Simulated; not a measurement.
(GaN)6/(TiC)6 rock salt (001) superlattice on TiC (GaN held in this type, which need not be the stable form)

A (001) superlattice of 6 layers of GaN and 6 of TiC (both in the rock salt type), in-plane lattice that of TiC; the cell holds Ga6N6Ti6C6 (GaN held in this type, which need not be the stable form). TiC is a metal, and barriers are from its Fermi level to the edges of the other layer.

Calculation: PBE (plane waves to 420 eV, PAW). Spin–orbit coupling is left out; the runs are not spin-polarised. Its k-point mesh 12×12×2, Fermi–Dirac width 0.05 eV.

The period is 25.73 Å and the in-plane lattice vector comes out as 3.064 Å. The strain of bulk GaN held on this lattice, in plane and along the normal is +1.52 %, then -1.44 %, the hole barrier (PBE) comes out as 0.18 eV and the electron barrier (PBE) is -0.04 eV (the Fermi level lies just above GaN's conduction-band edge). The two add up to the PBE gap of the strained GaN, about 0.13 eV, which is far too small, as PBE gaps of nitrides are, so these barriers don't show what a real contact would have.

```xyz
24
Lattice="3.0641 0.0000 0.0000 0.0000 3.0641 0.0000 0.0000 0.0000 25.7341" Properties=species:S:1:pos:R:3 pbc="T T T"
Ga     0.0000     0.0000     0.0144
N      1.5320     1.5320     0.0453
Ga     1.5320     1.5320     2.1304
N      0.0000     0.0000     2.1296
Ga     0.0000     0.0000     4.2347
N      1.5320     1.5320     4.2352
Ga     1.5320     1.5320     6.3387
N      0.0000     0.0000     6.3383
Ga     0.0000     0.0000     8.4431
N      1.5320     1.5320     8.4438
Ga     1.5320     1.5320    10.5591
N      0.0000     0.0000    10.5282
Ti     0.0000     0.0000    12.7362
C      1.5320     1.5320    12.7234
Ti     1.5320     1.5320    14.9078
C      0.0000     0.0000    14.8925
Ti     0.0000     0.0000    17.0718
C      1.5320     1.5320    17.0668
Ti     1.5320     1.5320    19.2357
C      0.0000     0.0000    19.2407
Ti     0.0000     0.0000    21.3997
C      1.5320     1.5320    21.4150
Ti     1.5320     1.5320    23.5713
C      0.0000     0.0000    23.5841
```
